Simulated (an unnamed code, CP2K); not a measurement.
An unnamed-code input for a relaxation of cell and atoms of TlF (P4/nmm, 4 atoms in the cell) (DFT, LDA (PW92), plane waves, PAW files made with PBE):

Unnamed-code input:
```yaml
# TlF
crystal:
  lattice:
    - [3.688930, 0.000000, 0.000000]
    - [0.000000, 3.688930, 0.000000]
    - [0.000000, 0.000000, 6.223580]
  atoms:
    - { symbol: Tl, position: [0.000000, 0.500000, 0.744170] }
    - { symbol: Tl, position: [0.500000, 0.000000, 0.255830] }
    - { symbol: F, position: [0.500000, 0.000000, 0.864230] }
    - { symbol: F, position: [0.000000, 0.500000, 0.135770] }
kpoints:
  mp_grid:
    grid: [5, 5, 3]
hamiltonian:
  xc: lda
  pseudopotentials:
    paw: { folder: ./paw }
    kind: paw
scf:
  occupations:
    method: fixed
relax:
  cell: {}
output:
  forces: true
  eigenvalues: true
  stress: true
```

Question: Give the CP2K input for the same structure, mesh, smearing and functional.

Answer: One input that does it (others would too):

```
&GLOBAL
  PROJECT run
  RUN_TYPE CELL_OPT
  PRINT_LEVEL LOW
&END GLOBAL
&FORCE_EVAL
  METHOD Quickstep
  STRESS_TENSOR ANALYTICAL
  &DFT
    BASIS_SET_FILE_NAME BASIS_MOLOPT
    POTENTIAL_FILE_NAME GTH_POTENTIALS
    &QS
      METHOD GPW
      EPS_DEFAULT 1E-11
      EXTRAPOLATION USE_GUESS
    &END QS
    &MGRID
      CUTOFF 550
      REL_CUTOFF 50
      NGRIDS 5
    &END MGRID
    &SCF
      SCF_GUESS ATOMIC
      EPS_SCF 1E-7
      MAX_SCF 100
      ADDED_MOS 8
      &DIAGONALIZATION
        ALGORITHM STANDARD
      &END DIAGONALIZATION
      &MIXING
        METHOD BROYDEN_MIXING
        ALPHA 0.4
        NBUFFER 12
        BETA 1
      &END MIXING
    &END SCF
    &KPOINTS
      SCHEME MONKHORST-PACK 5 5 3
    &END KPOINTS
    &XC
      &XC_FUNCTIONAL PADE
      &END XC_FUNCTIONAL
    &END XC
    &PRINT
      &MO
        EIGENVALUES T
        OCCUPATION_NUMBERS T
        NDIGITS 8
        FILENAME mo
        &EACH
          QS_SCF 0
        &END EACH
        ADD_LAST NUMERIC
      &END MO
      &MULLIKEN OFF
      &END MULLIKEN
    &END PRINT
  &END DFT
  &SUBSYS
    &CELL
      ABC 3.68893000 3.68893000 6.22358000
      ALPHA_BETA_GAMMA 90.00000000 90.00000000 90.00000000
      PERIODIC XYZ
    &END CELL
    &COORD
      SCALED
      Tl       0.00000000     0.50000000     0.74417000
      Tl       0.50000000     0.00000000     0.25583000
      F        0.50000000     0.00000000     0.86423000
      F        0.00000000     0.50000000     0.13577000
    &END COORD
    &KIND Tl
      BASIS_SET DZVP-MOLOPT-SR-GTH
      POTENTIAL GTH-PADE-q13
    &END KIND
    &KIND F
      BASIS_SET DZVP-MOLOPT-SR-GTH
      POTENTIAL GTH-PADE-q7
    &END KIND
  &END SUBSYS
  &PRINT
    &FORCES ON
    &END FORCES
    &STRESS_TENSOR ON
    &END STRESS_TENSOR
  &END PRINT
&END FORCE_EVAL
&MOTION
  &CELL_OPT
    OPTIMIZER BFGS
    MAX_ITER 60
    MAX_FORCE 4E-4
    RMS_FORCE 3E-4
    EXTERNAL_PRESSURE [GPa] 0
    PRESSURE_TOLERANCE [bar] 200
  &END CELL_OPT
  &PRINT
    &CELL ON
    &END CELL
    &RESTART OFF
    &END RESTART
    &RESTART_HISTORY OFF
    &END RESTART_HISTORY
  &END PRINT
&END MOTION
```

Basis settings and potentials, where a program has them, do not carry over. This input uses DFT LDA (Pade form), GPW, DZVP-MOLOPT-SR-GTH basis, GTH-PADE potentials (GTH_POTENTIALS). LDA parametrisations can differ slightly between programs.

The starting cell comes from a database of computed structures (which also holds hypothetical and non-ambient phases and stackings), without a prior relaxation at this level.
